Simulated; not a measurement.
Lattice thermal conductivity (direction average) of zinc blende CuI from the linearised phonon Boltzmann equation (three-phonon plus isotope scattering), the program, PBE functional, plane-wave PAW; third-order constants from a 54-atom supercell out to 5.6 Å, harmonic mesh 6×6×6, k mesh 6×6×6, scattering mesh 15×15×15. Dynamical quadrupoles are not included in the interpolation of the phonons between the solved wave vectors. Spin-orbit coupling is not included. Unless called populations, κ holds the coherence term between modes besides the Boltzmann populations.

| T (K) | κ (W/m/K) |
|---|---|
| 200 | ? |
| 250 | 9.45 |
| 300 | 7.86 |
| 400 | 5.89 |
| 500 | 4.72 |
| 600 | 3.94 |

### Question
Fit a power law y = A x^b to κ (y) against T (x) over the rows shown, predict the withheld row, and say how far to trust it.

### Answer
With u = ln x and v = ln y, the means are 5.966 and 1.801, Σ(u−ū)(v−v̄) = -0.5141 and Σ(u−ū)² = 0.5145, so the slope is -0.999 and the intercept 7.761. The largest residual of the fit is 0.013. At x = 200 it predicts 11.8; the computed value is 11.9, so the extrapolation misses by -0.1 (-0.9 %). The form of the fit is imposed, not derived, and one withheld row is a single test of it.

Supercell, cutoff and meshes were set by a common rule and not converged for this crystal in particular.

The crystal is held in this phase throughout; melting and phase transitions are not modelled.
